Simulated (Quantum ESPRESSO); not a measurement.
Input and output of a self-consistent single point for Be (P6_3/mmc, 2 atoms in the cell) (Quantum ESPRESSO).

Level of theory: PBE, PseudoDojo standard norm-conserving (PBE) pseudopotentials (plane waves; Quantum ESPRESSO).

```xyz
2
Lattice="2.2648 0.0000 0.0000 -1.1324 1.9614 0.0000 0.0000 0.0000 3.5741" Properties=species:S:1:pos:R:3 pbc="T T T"
Be     0.0000     1.3076     2.6806
Be     1.1324     0.6538     0.8935
```

Reference input (self-consistent single point, DFT, PBE, plane waves, PseudoDojo standard norm-conserving (PBE) pseudopotentials): ecutwfc = 90 Ry; occupations = smearing; smearing = fd; degauss = 0.0073499 Ry; potentials = {Be: Be.upf}; K_POINTS = automatic 17 17 9 0 0 0; conv_thr = 1e-08 Ry; mixing_beta = 0.7. This run's input differs from it in these lines:

```diff
@@ -16,3 +16,3 @@
    smearing = 'fd'
-   degauss = 0.0073499
+   degauss = 0.002205
 /
@@ -28,3 +28,3 @@
 K_POINTS {automatic}
-17 17 9  0 0 0
+16 16 9  0 0 0
```

Log, with long lists cut:

```
     Self-consistent Calculation

     iteration #  1     ecut=    90.00 Ry     beta= 0.70

     Threshold (ethr) on eigenvalues was too large:
     Diagonalizing with lowered threshold

     total energy              =     -55.81949136 Ry
     estimated scf accuracy    <       0.00294654 Ry

     iteration #  2     ecut=    90.00 Ry     beta= 0.70

     total energy              =     -55.81950682 Ry
     estimated scf accuracy    <       0.00019063 Ry

     iteration #  3     ecut=    90.00 Ry     beta= 0.70

     total energy              =     -55.81951254 Ry
     estimated scf accuracy    <       0.00000016 Ry

     iteration #  4     ecut=    90.00 Ry     beta= 0.70
     End of self-consistent calculation

     Number of k-points >= 100: set verbosity='high' to print the bands.

     the Fermi energy is     8.7341 ev

!    total energy              =     -55.81951263 Ry
     estimated scf accuracy    <          1.5E-09 Ry
     smearing contrib. (-TS)   =      -0.00003675 Ry
     internal energy E=F+TS    =     -55.81947588 Ry

     convergence has been achieved in   4 iterations

     Forces acting on atoms (cartesian axes, Ry/au):

     atom    1 type  1   force =     0.00000000    0.00000000    0.00000000
     atom    2 type  1   force =     0.00000000   -0.00000000    0.00000000

     Total force =     0.000000     Total SCF correction =     0.000000

          total   stress  (Ry/bohr**3)                   (kbar)     P=        3.92
   0.00006942   0.00000000   0.00000000           10.21        0.00        0.00
   0.00000000   0.00006942   0.00000000            0.00       10.21        0.00
   0.00000000   0.00000000  -0.00005880            0.00        0.00       -8.65

   JOB DONE.
```

The run converged in 4 iterations. Against the reference run the free energy falls by 3.2 meV/atom and the pressure hardly changes (0.44 to 0.39 GPa). The fall comes from the change of k-mesh, a sampling error: on a fixed mesh, narrower Fermi–Dirac smearing raises the free energy.

The starting cell comes from a database of computed structures (which also holds hypothetical and non-ambient phases and stackings), without a prior relaxation at this level.
